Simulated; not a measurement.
Data:

End structure of a 2x2 cell of the clean (100) surface of LaB6 (cut with top plane La):

```yaml
crystal:
  lattice:
    - [8.31017, 0.00000, 0.00000]
    - [0.00000, 8.31017, 0.00000]
    - [0.00000, 0.00000, 27.50000]
  atoms:
    - { symbol: La, position: [0.00000, 0.00000, 0.35977] }
    - { symbol: La, position: [0.00000, 0.50000, 0.35977] }
    - { symbol: La, position: [0.50000, 0.00000, 0.35977] }
    - { symbol: La, position: [0.50000, 0.50000, 0.35977] }
    - { symbol: B, position: [0.25000, 0.25000, 0.37620] }
    - { symbol: B, position: [0.25000, 0.75000, 0.37620] }
    - { symbol: B, position: [0.75000, 0.25000, 0.37620] }
    - { symbol: B, position: [0.75000, 0.75000, 0.37620] }
    - { symbol: B, position: [0.10027, 0.25000, 0.42390] }
    - { symbol: B, position: [0.10027, 0.75000, 0.42390] }
    - { symbol: B, position: [0.60027, 0.25000, 0.42390] }
    - { symbol: B, position: [0.60027, 0.75000, 0.42390] }
    - { symbol: B, position: [0.25000, 0.10027, 0.42390] }
    - { symbol: B, position: [0.25000, 0.60027, 0.42390] }
    - { symbol: B, position: [0.75000, 0.10027, 0.42390] }
    - { symbol: B, position: [0.75000, 0.60027, 0.42390] }
    - { symbol: B, position: [0.25000, 0.39973, 0.42390] }
    - { symbol: B, position: [0.25000, 0.89973, 0.42390] }
    - { symbol: B, position: [0.75000, 0.39973, 0.42390] }
    - { symbol: B, position: [0.75000, 0.89973, 0.42390] }
    - { symbol: B, position: [0.39973, 0.25000, 0.42390] }
    - { symbol: B, position: [0.39973, 0.75000, 0.42390] }
    - { symbol: B, position: [0.89973, 0.25000, 0.42390] }
    - { symbol: B, position: [0.89973, 0.75000, 0.42390] }
    - { symbol: B, position: [0.25000, 0.25000, 0.46983] }
    - { symbol: B, position: [0.25000, 0.75000, 0.46983] }
    - { symbol: B, position: [0.75000, 0.25000, 0.46983] }
    - { symbol: B, position: [0.75000, 0.75000, 0.46983] }
    - { symbol: La, position: [0.00000, 0.00000, 0.50000] }
    - { symbol: La, position: [0.00000, 0.50000, 0.50000] }
    - { symbol: La, position: [0.50000, 0.00000, 0.50000] }
    - { symbol: La, position: [0.50000, 0.50000, 0.50000] }
    - { symbol: B, position: [0.25000, 0.25000, 0.53017] }
    - { symbol: B, position: [0.25000, 0.75000, 0.53017] }
    - { symbol: B, position: [0.75000, 0.25000, 0.53017] }
    - { symbol: B, position: [0.75000, 0.75000, 0.53017] }
    - { symbol: B, position: [0.10027, 0.25000, 0.57610] }
    - { symbol: B, position: [0.10027, 0.75000, 0.57610] }
    - { symbol: B, position: [0.60027, 0.25000, 0.57610] }
    - { symbol: B, position: [0.60027, 0.75000, 0.57610] }
    - { symbol: B, position: [0.25000, 0.10027, 0.57610] }
    - { symbol: B, position: [0.25000, 0.60027, 0.57610] }
    - { symbol: B, position: [0.75000, 0.10027, 0.57610] }
    - { symbol: B, position: [0.75000, 0.60027, 0.57610] }
    - { symbol: B, position: [0.25000, 0.39973, 0.57610] }
    - { symbol: B, position: [0.25000, 0.89973, 0.57610] }
    - { symbol: B, position: [0.75000, 0.39973, 0.57610] }
    - { symbol: B, position: [0.75000, 0.89973, 0.57610] }
    - { symbol: B, position: [0.39973, 0.25000, 0.57610] }
    - { symbol: B, position: [0.39973, 0.75000, 0.57610] }
    - { symbol: B, position: [0.89973, 0.25000, 0.57610] }
    - { symbol: B, position: [0.89973, 0.75000, 0.57610] }
    - { symbol: B, position: [0.25000, 0.25000, 0.62380] }
    - { symbol: B, position: [0.25000, 0.75000, 0.62380] }
    - { symbol: B, position: [0.75000, 0.25000, 0.62380] }
    - { symbol: B, position: [0.75000, 0.75000, 0.62380] }
    - { symbol: La, position: [0.00000, 0.00000, 0.64023] }
    - { symbol: La, position: [0.00000, 0.50000, 0.64023] }
    - { symbol: La, position: [0.50000, 0.00000, 0.64023] }
    - { symbol: La, position: [0.50000, 0.50000, 0.64023] }
```

Model: 60-atom slab, 7.7 Å thick at the start (thin: gaps and levels are the slab's own), 4x4x1 mesh, Fermi-Dirac 0.1 eV, dipole correction, single point; on the structure that PBE left under its start's symmetry; no spin, no spin-orbit, no U.

Question: What work function of the top face does r2SCAN, at the PBE geometry give?

Answer: 2.12 eV
